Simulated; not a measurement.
Start of a relaxation of Hf-slab on MoSSe (a run towards one local minimum of the spacing) (MoSSe trigonal-prismatic (1H); layers strained to one cell):

```
CELL_PARAMETERS angstrom
      3.21714     0.00000     0.00000
     -1.60857     2.78612     0.00000
      0.00000     0.00000    31.65000
ATOMIC_POSITIONS crystal
  S  0.66667 0.33333 0.28436
  Mo 0.33333 0.66667 0.33270
  Se 0.66667 0.33333 0.38705
  Hf 0.66667 0.33333 0.47867
  Hf 0.00000 0.00000 0.55766
  Hf 0.66667 0.33333 0.63665
  Hf 0.00000 0.00000 0.71564
```

Calculation: PBE (plane waves to 420 eV, PAW). No spin–orbit coupling; the runs are not spin-polarised. Its k-point mesh 15×15×1, Fermi–Dirac width 0.05 eV. A dipole correction is on.

Without a dispersion term the force test is met over a range of spacings. Held fixed: the whole cell; x and y of atoms 6, 7 are held; free forces relaxed under 0.012 eV/Å.

**Question.** What does it relax into, and how much energy is released?

**Answer.** The energy falls by 0.094 eV, and the end has space group P3m1, which the start had and the run cannot lower; the largest move of an atom within the cell is 0.096 Å (Hf5).

```
CELL_PARAMETERS angstrom
      3.21714     0.00000     0.00000
     -1.60857     2.78612     0.00000
      0.00000     0.00000    31.65000
ATOMIC_POSITIONS crystal
  S  0.66667 0.33333 0.28566
  Mo 0.33333 0.66667 0.33414
  Se 0.66667 0.33333 0.38950
  Hf 0.66667 0.33333 0.47784
  Hf 0.00000 0.00000 0.55464
  Hf 0.66667 0.33333 0.63818
  Hf 0.00000 0.00000 0.71277
```
